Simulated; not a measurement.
```yaml
crystal:
  lattice:
    - [4.06308, 0.00000, 0.00000]
    - [-2.03154, 3.51873, 0.00000]
    - [0.00000, 0.00000, 28.08115]
  atoms:
    - { symbol: Al, position: [0.00000, 0.00000, 0.99948] }
    - { symbol: P, position: [0.00000, 0.00000, 0.08454] }
    - { symbol: Al, position: [0.33333, 0.66667, 0.11050] }
    - { symbol: P, position: [0.33333, 0.66667, 0.19550] }
    - { symbol: Al, position: [0.66667, 0.33333, 0.22145] }
    - { symbol: P, position: [0.66667, 0.33333, 0.30645] }
    - { symbol: Al, position: [0.00000, 0.00000, 0.33241] }
    - { symbol: P, position: [0.00000, 0.00000, 0.41742] }
    - { symbol: Al, position: [0.33333, 0.66667, 0.44319] }
    - { symbol: P, position: [0.33333, 0.66667, 0.52797] }
    - { symbol: Ga, position: [0.66667, 0.33333, 0.55439] }
    - { symbol: P, position: [0.66667, 0.33333, 0.63939] }
    - { symbol: Ga, position: [0.00000, 0.00000, 0.66561] }
    - { symbol: P, position: [0.00000, 0.00000, 0.75068] }
    - { symbol: Ga, position: [0.33333, 0.66667, 0.77693] }
    - { symbol: P, position: [0.33333, 0.66667, 0.86197] }
    - { symbol: Ga, position: [0.66667, 0.33333, 0.88839] }
    - { symbol: P, position: [0.66667, 0.33333, 0.97375] }
```

Methods: PBE (plane waves to 420 eV, PAW); HSE06 (plane waves to 420 eV, PAW). Geometries and values that name no level are of the first. Spin–orbit coupling is left out; PBE gaps are too small against experiment. Its k-point mesh 9×9×1, Fermi–Dirac width 0.01 eV. HSE06 ran on meshes of its own (6×6×2); its edges and gaps are taken over the mesh and over extra points off it, mostly where PBE has its edges.

Task: This cell holds two materials in layers. Name them, and give its gap and band alignment.

Result: A (111) superlattice of 5 double layers of AlP and 4 of GaP (both in the zinc blende type), in-plane lattice that of GaAs; the cell holds Al5P9Ga4. Offsets are the edge of GaP less that of AlP.
- strain of bulk AlP held on this lattice, in plane and along the normal: +4.32 %, then -2.06 %
- strain of bulk GaP held on this lattice, in plane and along the normal: +4.36 %, then -1.65 %
- PBE gap of the superlattice over the mesh and listed points off it: 0.93 eV
- slope of the mean potential energy in AlP: +0.5 MV/cm × e
- slope of the mean potential energy in GaP: -0.6 MV/cm × e
- valence offset, GaP less AlP (PBE): +0.33 eV
- conduction offset, GaP less AlP (PBE): -0.37 eV
- alignment (PBE): type I (straddling)
- valence offset, GaP less AlP (HSE06 edges on the PBE line-up): +0.39 eV
- conduction offset, GaP less AlP (HSE06 edges on the PBE line-up): -0.25 eV
- alignment (HSE06 edges on the PBE line-up): type I (straddling)
